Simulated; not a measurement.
The parent structure is GaP in the zinc blende structure (space group F-43m, No. 216).

```xyz
2
Lattice="0.0000 2.7530 2.7530 2.7530 0.0000 2.7530 2.7530 2.7530 0.0000" Properties=species:S:1:pos:R:3 pbc="T T T"
Ga     0.0000     0.0000     0.0000
P      1.3765     1.3765     1.3765
```

Cartesian axes are those of the cell as printed.

Calculations: PBE (plane waves to 420 eV, PAW, without spin-orbit coupling).

For the base:

```
Quantity                                    Result
-----------------------------  -------------------
Valence-band top at Γ          0.00, 0.00, 0.00 eV
Pressure                                  0.01 GPa
Shortest interatomic distance              2.384 Å
```

Modification: biaxial strain +3.00 %, plane normal [001], relaxed out of plane (Cartesian); in-plane vectors clamped, the third vector and the atoms free.

Problem. Predict the new valence-band top at Γ, pressure, shortest interatomic distance, hole mass and energy relative to the base.

Solution. The valence-band top at Γ (three highest levels, from the VBM) becomes 0.00, -0.27, -0.27 eV (base: 0.00, 0.00, 0.00 eV); the pressure (mean of the normal stresses, compression positive) shrinks by 2.42 GPa, from 0.01 GPa to -2.41 GPa; the shortest interatomic distance grows by 0.028 Å to 2.412 Å; the hole mass comes out as 0.078 mₑ out of plane, 0.39 mₑ in plane (at Γ); the energy goes up by 15 meV/atom.

Masses are band curvatures over ±0.01 Å⁻¹ around the edge. Stability against distortions was not tested.

The program is an electronic-structure code.
